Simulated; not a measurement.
```xyz
78
Lattice="11.3718 0.0000 0.0000 -5.6859 9.8483 0.0000 0.0000 0.0000 27.4900" Properties=species:S:1:pos:R:3 pbc="T T T"
S      1.7497     0.5078     9.0149
S      0.8767     3.5338     9.0143
S      0.0000     6.5655     9.0122
S     -0.8740     9.5946     9.0161
S      3.9358     2.7776     9.0144
S      3.0602     5.8079     9.0161
S      2.1872     8.8407     9.0143
S      6.9985     2.0197     9.0144
S      6.1235     5.0511     9.0144
S      5.2508     8.0791     9.0149
S     10.0572     1.2614     9.0149
S     -2.1863     4.2941     9.0161
S     -3.0640     7.3221     9.0143
Mo     0.4340     1.7681    10.5819
Mo    -0.4320     4.7987    10.5805
Mo    -1.3142     7.8231    10.5805
Mo     3.4996     1.0113    10.5826
Mo     2.6243     4.0381    10.5840
Mo     1.7462     7.0749    10.5805
Mo     6.5626     0.2537    10.5840
Mo     5.6859     3.2828    10.5797
Mo     4.8119     6.3119    10.5826
Mo     3.9377     9.3402    10.5819
Mo     8.7462     2.5251    10.5826
Mo     7.8708     5.5566    10.5840
Mo    -4.3717     8.5884    10.5819
S      1.7484     0.5128    12.1466
S      0.8746     3.5308    12.1508
S      0.0000     6.5655    12.1523
S     -0.8756     9.5871    12.1381
S      3.9427     2.7781    12.1505
S      3.0545     5.8131    12.1381
S      2.1908     8.8403    12.1508
S      6.9946     2.0254    12.1505
S      6.1205     5.0448    12.1505
S      5.2558     8.0778    12.1466
S     10.0536     1.2577    12.1466
S     -2.1789     4.2965    12.1381
S     -3.0654     7.3254    12.1508
S     -1.7432     7.0702    15.3395
S      0.4346     4.8035    15.3395
S      1.3087     7.8229    15.3395
S     -3.9376     9.3355    15.3434
S      2.6205     2.5229    15.3392
S      3.5070     5.5518    15.3519
S      4.3677     8.5906    15.3434
S      4.8103     0.2612    15.3519
S      5.6859     3.2828    15.3377
S      6.5605     6.3175    15.3392
S      7.8767     1.0080    15.3392
S      8.7404     4.0353    15.3519
S     -0.4301     1.7705    15.3434
Mo    -2.1863     8.8370    16.9074
Mo     0.0000     6.5655    16.9103
Mo     0.8767     9.5946    16.9060
Mo     1.3142     1.2599    16.9081
Mo     2.1849     4.2917    16.9060
Mo     3.0603     7.3232    16.9074
Mo     9.6236     0.5081    16.9081
Mo     4.3718     2.0252    16.9095
Mo     5.2539     5.0496    16.9095
Mo     6.1200     8.0802    16.9081
Mo     7.4321     2.7735    16.9095
Mo    -3.0616     5.8102    16.9060
Mo    -0.8740     3.5364    16.9074
S     -1.7502     7.0707    18.4756
S      0.4376     4.7973    18.4756
S      1.3126     7.8286    18.4756
S     -3.9362     9.3405    18.4751
S      2.6220     2.5262    18.4757
S      3.4997     5.5542    18.4739
S      4.3713     8.5869    18.4751
S      4.8119     0.2537    18.4739
S      5.6859     3.2828    18.4778
S      6.5627     6.3145    18.4757
S      7.8731     1.0076    18.4757
S      8.7462     4.0404    18.4739
S     -0.4351     1.7692    18.4751
```

All values below come from PBE+D3(BJ) (plane waves to 420 eV, PAW). Spin–orbit coupling is left out; the runs are not spin-polarised; PBE gaps are too small against experiment. Its k-point mesh 3×3×1, Fermi–Dirac width 0.01 eV. A dipole correction is on.

**Question.** Name the layers and their stacking, and give its binding and gap.

**Answer.** 2 layers of MoS2, twisted by 32.2° (MoS2 trigonal-prismatic (1H)).
The step of the vacuum level across the stack (top less bottom) is 0.00 eV and the interaction energy of the frozen layers comes out as -26.1 meV/Å². The interaction energy without the D3 term at this geometry is +6.5 meV/Å² and the PBE gap over the mesh and listed points off it is 1.40 eV. The valence and conduction edges under the vacuum level of the lower face comes out as 5.55 and 4.15 eV.
